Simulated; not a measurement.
Unnamed-code run on LaMg (Pmma, 4 atoms in the cell): self-consistent single point.

Computed with LDA (PW92) with spin-orbit coupling, PAW files made with PBE (plane waves; the unnamed code).

```yaml
crystal:
  lattice:
    - [5.61547, 0.00000, 0.00000]
    - [0.00000, 3.80146, 0.00000]
    - [0.00000, 0.00000, 5.78901]
  atoms:
    - { symbol: La, position: [0.75000, 0.00000, 0.79310] }
    - { symbol: La, position: [0.25000, 0.00000, 0.20690] }
    - { symbol: Mg, position: [0.25000, 0.50000, 0.69324] }
    - { symbol: Mg, position: [0.75000, 0.50000, 0.30676] }
```

Reference input (self-consistent single point, DFT, LDA (PW92), plane waves, PAW files made with PBE): basis.ecutwfc = 420 eV; kpoints.mp_grid.grid = 5 8 5; hamiltonian.xc = lda; hamiltonian.pseudopotentials = {kind: paw} (the program's default PAW files); scf.occupations.method = gaussian; scf.occupations.width = 0.05 eV. This run's input differs from it in these lines:

Unnamed-code input:
```diff
@@ -20,3 +20,6 @@
     paw: { folder: ./paw }
-    kind: paw
+    kind: paw_fr
+magnetization:
+  noncollinear: true
+  spin_orbit: true
 scf:
```

Log, with long lists cut:

```
SCF iter   1: F=—  HF=-15966.782230 eV  |F-HF|=—  |Δ(HF+E_count)|=         —  Δρ=2.11e-2  dr2=1.13e0  dr2_m=0.00e0 (ungated)  ethr=3.10e-3  |M|=0.00e0 ∫|m|=0.00e0 μB  |m|>n=0.0e0 m-floor=0.0e0 τ_xc=0.0e0  β_m=0.30  ⟨swp⟩=8.6  Hψ=7004  notcnv=0
all-band conjugate gradients solve this SCF's bands
preconditioner: auto → Kerker (q_TF=auto, 2.279 Å⁻¹)
spin=Noncollinear: Kerker preconditioning applied to the charge; magnetization (m_x, m_y, m_z) channels mix plain (no charge-response kernel on spin).
   [... lines left out ...]
SCF iter   7: F=—  HF=-15966.345943 eV  |F-HF|=—  |Δ(HF+E_count)|=   1.18e-6  Δρ=1.23e-5  dr2=3.91e-7  dr2_m=0.00e0 (ungated)  ethr=1.01e-8  |M|=0.00e0 ∫|m|=0.00e0 μB  |m|>n=0.0e0 m-floor=0.0e0 τ_xc=0.0e0  β_m=0.95  ⟨swp⟩=2.2  Hψ=2056  notcnv=0  defer=172
SCF iter   8: F=-15966.345943 eV  HF=-15966.345943 eV  |F-HF|=2.99e-9  |Δ(HF+E_count)|=   6.16e-8  Δρ=2.45e-6  dr2=7.75e-9  dr2_m=0.00e0 (ungated)  ethr=2.38e-10  |M|=0.00e0 ∫|m|=0.00e0 μB  |m|>n=0.0e0 m-floor=0.0e0 τ_xc=0.0e0  ⟨swp⟩=21.0  Hψ=7234  notcnv=0
SCF 1 converged in 8 iterations: F = -15966.345943 eV  dr2 = 7.75e-9
Magnetization: |M| = 0.0000 μB,  M = (+0.0000, +0.0000, +0.0000) μB
Absolute magnetization: 0.0000 μB (∫|m|)
  site 0: m = (+0.0000, +0.0000, +0.0000) μB, |m| = 0.0000 μB  (R = 1.40 Å)
  site 1: m = (+0.0000, +0.0000, +0.0000) μB, |m| = 0.0000 μB  (R = 1.40 Å)
  site 2: m = (+0.0000, +0.0000, +0.0000) μB, |m| = 0.0000 μB  (R = 1.40 Å)
  site 3: m = (+0.0000, +0.0000, +0.0000) μB, |m| = 0.0000 μB  (R = 1.40 Å)
Free energy (F): -15966.345943 eV
Internal energy: -15966.339394 eV  (E = F + TS)
E sigma→0 (E₀):  -15966.342669 eV
Entropy (-TS):   -0.006549 eV (-1.637 meV/atom)
Fermi energy:    8.295184 eV
--- Forces (eV/Å), atoms counted from 1 ---
  atom   1  La     0.00000000     0.00000000    -0.06511354
  atom   2  La     0.00000000     0.00000000     0.06511354
   [... lines left out ...]
  atom   4  Mg     0.00000000     0.00000000    -0.07195198
--- Stress (GPa, compression-positive) ---
       -2.684001       0.000000       0.000000
        0.000000      -2.918237       0.000000
        0.000000       0.000000      -2.781266
  P = ⅓ Tr σ = -2.7945 GPa (-27.945 kbar)
  The stress holds the Pulay correction. Without it, at fixed plane waves, as pw.x and ABINIT print it: P = -2.8180 GPa
```

The run converged in 8 iterations. Against the reference run the pressure stays at -2.79 GPa and the largest force moves little (0.069 to 0.072 eV/Å).

The starting cell comes from a database of computed structures (which also holds hypothetical and non-ambient phases and stackings), without a prior relaxation at this level. The unnamed code's pressure includes its estimate of the finite-basis (Pulay) stress.
